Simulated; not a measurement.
## MgSe: strain along the normal

MgSe (rock salt, Fm-3m, 20.888 Å³/atom at rest) under an equal strain ε in the (001) plane with the normal axis free, as in a coherent film. PBE in a plane-wave DFT program (PAW, default set), 420 eV, 10×10×10 Γ-centred mesh, Fermi-Dirac smearing 0.05 eV; ions are relaxed within the symmetry of each cell.

Here s stands for strain and y for normal strain.

| strain (%) | normal strain (%) |
|---|---|
| -3.00 | ? |
| -1.50 | 0.93 |
| -1.00 | 0.61 |
| -0.50 | 0.31 |
| 0.00 | 0.00 |
| 0.50 | -0.28 |
| 1.00 | -0.58 |
| 1.50 | -0.86 |

Q: Using a straight line, estimate the missing y at s = -3.00 from the other rows, showing the fit.

A: Means: s 0, y 0.019. About the means, the sum of products is -4.1700 and the sum of squares of s is 7.0000; the slope is their ratio. Least squares gives y = 0.019 - 0.5957·s. Residuals (row less fit): 0.017, -0.005, -0.007, -0.019, -0.001, -0.003, 0.015; standard error 0.014 (degrees of freedom: 5). The slope, -0.60 ± 0.01, is the elastic response of the normal axis, −2C12/C11 for this plane. At the withheld row, y = 0.019 - 0.5957 × (-3.0) = 1.806%. The calculation gives 1.90%, 0.094% above the prediction (3.4 % of the range of y in the table). The row lies outside the fitted rows, so this is an extrapolation. From the scatter of the fitted rows alone, a prediction at this place has a standard error of 0.022%, so the miss is 4.3 times that.

One order more, fitted to all 13 runs of the series, follows each within 0.01, so the miss is the next term of a smooth law. Rows are the converged runs of the series near zero and its far end; series whose fitted rows scatter by over a few per cent of the range, as at a crossing or softening among them, aren't shown in this form. Most that stay on the fit to the last digits aren't either.
